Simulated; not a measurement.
Point defect Be interstitial in wurtzite BeO

Computed with PBE, PAW (plane waves to 420 eV). Cell: 96 sites, 3×2×2; final energies on a 2×2×2 shifted mesh. Site at the start: void with 3Be3O nearest. Charged cells carry a point-charge image correction with potential alignment at far atoms. Dielectric constants: PBE linear response of the host. A cell of this size leaves errors of a few tenths of an eV.  Spin–orbit coupling is left out. Each state is the lowest found from its start.

The name describes the start; the neighbours show where the added atom ended.

```csv
charge,moment (μB),largest move off a lattice site (Å),neighbours of the added atom at the end (Å),image correction with alignment (eV)
+2,not spin-polarised,0.20,"O 1.58, O 1.58, O 1.58",1.42
+1,1.0,0.22,"O 1.59, O 1.59, O 1.59",0.43
0†,not spin-polarised,0.32,"O 1.62, O 1.62, O 1.62",0.03
```

† Not settled in this cell, so no level is given: charge 0: a dipole correction that the other charges lack.

No other site or start that was run ended lower by more than 0.1 eV.

Transition levels above the valence-band maximum: ε(+2/+1) = 5.07 eV. With a charge missing or unsettled, these needn't be thermodynamic levels.

Flagged in the runs: a host whose relaxation on this sampling wasn't shown to rest, a strain field that reaches the edge of the cell.
